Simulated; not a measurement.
## rock-salt TiC: the defect Mg on the Ti site

The numbers are results of PBE, PAW (plane waves to 420 eV), not measurements. Cell and caveats: 64-site cell; 4×4×4 shifted k-points; start: the Ti site; no Hubbard U; energies good to tenths of an eV; the relaxation kept the symmetry of the starting site.

Neighbours after relaxation, in Å: of the Mg atom: C 2.23, C 2.23, C 2.23, C 2.23, C 2.23, C 2.23.

```csv
charge,moment (μB),point group,largest move off a lattice site (Å)
0,not spin-polarised,Oh,0.06
```

Point groups are those of the whole cell at tolerances of 0.03 and 0.1 Å ("near" where only the looser one holds); none is given for unsettled states.

All states together cost roughly 3 core-minutes.
